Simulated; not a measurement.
Reference: monolayer Sb, PBE, rigid bands (plane waves, PAW, scalar-relativistic); axes and stresses refer to this cell.

```xyz
2
Lattice="4.1217 0.0000 0.0000 -2.0608 3.5695 0.0000 0.0000 0.0000 17.4065" Properties=species:S:1:pos:R:3 pbc="T T T"
Sb     2.0608     1.1898     9.5204
Sb     0.0000     2.3797     7.8861
```

* **band gap**: 1.29 eV
* **electron conductivity mass**: 0.23 mₑ
* **hole conductivity mass**: 0.27 mₑ

Q: After one change the values are band gap 1.25 eV; electron conductivity mass 0.24 mₑ; hole conductivity mass 0.161 mₑ. What was changed between the two runs?
(A) uniaxial strain yy -2 %, other axes clamped
(B) uniaxial strain yy +4 %, other axes clamped
(C) functional r2SCAN
(D) uniaxial strain xx -2 %, other axes clamped

A: B, uniaxial strain yy +4 %, other axes clamped

Masses are for dilute carriers at 300 K, harmonic means over directions unless an axis is named. Spin-orbit coupling is left out unless a row names it; without it the gap and masses of crystals with these elements can be far off. The structure type is held under load, also where the real crystal would transform.
